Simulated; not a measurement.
Input for Be 2H with hex-I1-pair stacking, 10 layers:

Input:
```yaml
crystal:
  lattice:
    - [2.262860392, 0.0, 0.0]
    - [-1.131430196, 1.959694584, 0.0]
    - [0.0, 0.0, 17.830669583]
  atoms:
    - { symbol: Be, position: [0.0, 0.0, 0.0] }
    - { symbol: Be, position: [0.3333333, 0.6666667, 0.1] }
    - { symbol: Be, position: [0.0, 0.0, 0.2] }
    - { symbol: Be, position: [0.3333333, 0.6666667, 0.3] }
    - { symbol: Be, position: [0.0, 0.0, 0.4] }
    - { symbol: Be, position: [0.6666667, 1.3333333, 0.5] }
    - { symbol: Be, position: [0.0, 0.0, 0.6] }
    - { symbol: Be, position: [0.6666667, 1.3333333, 0.7] }
    - { symbol: Be, position: [0.0, 0.0, 0.8] }
    - { symbol: Be, position: [0.6666667, 1.3333333, 0.9] }
basis:
  ecutwfc: 420
  ecutrho_ratio: 4
  xc_grid: 2
kpoints:
  mp_grid: { grid: [21, 21, 2] }
hamiltonian:
  xc: pbe
  dispersion: none
  pseudopotentials: { kind: paw }
scf:
  n_extra_bands: 12
  occupations: { method: fermi_dirac, width: 0.05 }
output:
  forces: true
  stress: true
relax:
  f_tol: 0.01
  max_steps: 60
  cell: { fix: [a, b, gamma], stress_tol: 0.03 }
```

The numbers are results of PBE (plane waves to 420 eV, PAW), not measurements. Spin–orbit coupling is left out. Its k-point mesh 21×21×2, Fermi–Dirac width 0.05 eV.

Problem. What does the end of the output print (band table and long remarks left out, numbers rounded to eight decimals)?

Solution. 
```
SCF converged after 4 iterations
Free energy (F): -927.497114 eV
Harris-Foulkes:  -927.497114 eV  (|F-HF|=1.71e-12)
Internal energy: -927.488242 eV  (E = F + TS)
E sigma→0 (E₀):  -927.492678 eV
Entropy (-TS):   -0.008872 eV (-0.887 meV/atom)
Fermi energy:    8.166083 eV
--- Per-component energies (eV) ---
  E_band       = 61.175653
  E_kinetic    = 210.282611
  E_local      = 28.224548  (includes V_loc(G=0)·N_el)
  E_nonlocal   = 44.164530
  E_hartree    = 0.418525
  E_xc         = -197.862107
  E_vxc        = -208.114142  (∫ρ·V_xc dr)
  E_paw        = -595.693108  (= ΣΔE_a)
  E_vpaw       = -14.218937  (= ΣTr[D̂ρ^β])
  E_aug_tail   = -0.000007  (compensation charges beyond the density's cutoff)
  E_ewald      = -417.023233
  E_smearing   = -0.008872  (= −TS)
  E_closure    = 0.000000  (closes the sum)
  Σ components = -927.497114   (vs F -927.497114, Δ=0.00e0)
--- Forces (eV/Å), atoms counted from 1 ---
  atom   1  Be     0.00000000     0.00000000    -0.00001699
  atom   2  Be    0.00000000    0.00000000     0.00043820
  atom   3  Be     0.00000000     0.00000000     0.00000000
  atom   4  Be    0.00000000    0.00000000    -0.00043820
  atom   5  Be    0.00000000     0.00000000     0.00001699
  atom   6  Be     0.00000000     0.00000000     0.00060225
  atom   7  Be     0.00000000    0.00000000    -0.00059437
  atom   8  Be     0.00000000     0.00000000     0.00000000
  atom   9  Be     0.00000000    0.00000000     0.00059437
  atom  10  Be     0.00000000     0.00000000    -0.00060225
  max |Σ_I F_I| component: 7.38e-17 eV/Å
--- Stress (GPa, compression-positive) ---
       -0.580063       0.000000       0.000000
        0.000000      -0.580063       0.000000
        0.000000       0.000000       0.020725
  P = ⅓ Tr σ = -0.3798 GPa (-3.798 kbar)
--- Relaxed structure (3 steps of the walk, 3 accepted, 1 SCFs on fresh bases) ---
  F+E_penalty+E_count = -927.49711370 eV   max|allowed force component| = 6.023e-4 eV/Å   (the final SCF, on the basis selected at the relaxed cell)
  cell:  # Å, volume = 79.2870 Å³
    - [2.26286039, 0.0, 0.0]
    - [-1.13143020, 1.95969458, 0.0]
    - [0.0, 0.0, 17.87952827]
  atoms:
    - { symbol: Be, position: [0.0, 0.0, -0.00015461] }
    - { symbol: Be, position: [0.33333333, 0.66666667, 0.10064150] }
    - { symbol: Be, position: [0.0, 0.0, 0.2] }
    - { symbol: Be, position: [0.33333333, 0.66666667, 0.29935850] }
    - { symbol: Be, position: [0.0, 0.0, 0.40015461] }
    - { symbol: Be, position: [0.66666667, 1.33333333, 0.50098806] }
    - { symbol: Be, position: [0.0, 0.0, 0.60035067] }
    - { symbol: Be, position: [0.66666667, 1.33333333, 0.7] }
    - { symbol: Be, position: [0.0, 0.0, 0.79964933] }
    - { symbol: Be, position: [0.66666667, 1.33333333, 0.89901194] }
```

Cost: very roughly 30 core-seconds.
